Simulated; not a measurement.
## A computed series for Ca: response to strain

Start from Ca in the fcc (Cu type) structure (space group Fm-3m, No. 225; a = 5.5265 Å; relaxed with 0.1 eV smearing).

Strains are applied to the cell and any free atomic positions relax.

Computed with PBE (plane waves to 420 eV, PAW, scalar-relativistic without spin-orbit coupling).

Notes on the quantities. energy relative to the base: free energy F.

```
variant                   energy relative to the base  pressure  volume per atom
------------------------  ---------------------------  --------  ---------------
base                                       0 meV/atom   0.0 GPa         42.20 Å³
isotropic strain −3.00 %                 +20 meV/atom   1.9 GPa         38.51 Å³
isotropic strain −2.50 %                 +14 meV/atom   1.5 GPa         39.11 Å³
isotropic strain −2.00 %                +8.8 meV/atom   1.2 GPa         39.72 Å³
isotropic strain −1.50 %                +4.9 meV/atom   0.9 GPa         40.33 Å³
isotropic strain +0.50 %                +0.5 meV/atom  -0.2 GPa         42.83 Å³
isotropic strain +1.50 %                +4.4 meV/atom  -0.7 GPa         44.13 Å³
isotropic strain +2.00 %                +7.8 meV/atom  -0.9 GPa         44.78 Å³
isotropic strain +2.50 %                 +12 meV/atom  -1.1 GPa         45.44 Å³
isotropic strain +3.00 %                 +17 meV/atom  -1.3 GPa         46.11 Å³
```

No phonon test of stability was made.

The program is an electronic-structure code.
